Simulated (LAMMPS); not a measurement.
Cu (fcc) with 75 % of Cu sites Ni at 1550 K and zero pressure, started from the melt, with several potentials, in cells of their own sizes.

Models:
- EAM-type CuNi.eam.alloy: classical MD, pair style eam/alloy, file CuNi.eam.alloy (LAMMPS); Onat and Durukanoglu, J Phys Cond Matt, 26, 035404 (2014)
- EAM-type smf7: classical MD, pair style eam, the elements' _smf7.eam files (smf7) (LAMMPS); Foiles, Phys Rev B 32, 7685 (1985)
- EAM-type universal-3 set of Foiles, Baskes and Daw: classical MD, pair style eam, the elements' _u3.eam files (universal-3 set of Foiles, Baskes and Daw) (LAMMPS); Foiles et al, Phys Rev B, 33, 7983 (1986)

```csv
potential,state,volume,"first peak of g(r), Cu-Ni",coordination number of Cu by Ni,self-diffusion coefficient of Cu (not corrected for cell size),viscosity,mean phonon frequency,rough cost (ms per atom and simulated ps)
EAM-type CuNi.eam.alloy,liquid,12.847 ± 0.002 Å³/atom,"2.48 Å, height 2.8",10.0 (counted to 3.46 Å),(3.3 ± 0.1) × 10^-5 cm²/s,4.5 ± 0.8 mPa s,4.9 THz,1 to 3
EAM-type smf7,liquid,13.072 ± 0.003 Å³/atom,"2.51 Å, height 2.5",9.5 (counted to 3.50 Å),(3.0 ± 0.1) × 10^-5 cm²/s,-,5.1 THz,0.3 to 1
"EAM-type universal-3 set of Foiles, Baskes and Daw",liquid,12.907 ± 0.002 Å³/atom,"2.48 Å, height 2.7",9.8 (counted to 3.46 Å),(3.25 ± 0.10) × 10^-5 cm²/s,4.7 ± 0.8 mPa s,5.1 THz,0.3 to 1
```

Costs are rough: whole-run CPU time with set-up and analysis, from shared machines, in bands a factor of about three wide.

Caution: a run this short can hold a crystal over, or a liquid under, the potential's own melting point, which these runs don't give.

States go by the mean squared displacement: a species diffuses where it passes 1.5 Å², still rises and gives D over 1e-6 cm²/s; a crystal has left its structure where atoms lie 0.35 Å off their sites on average or a cubic box changes its shape by 3 %, or the axial ratios of another lie 8 % off the starting cell's, which the potential's own relaxation can also do.

Errors of D are the spread over four groups of atoms in one short run; a floor of about 5 %, a picked value, is safer.

Errors shown are sampling errors alone.
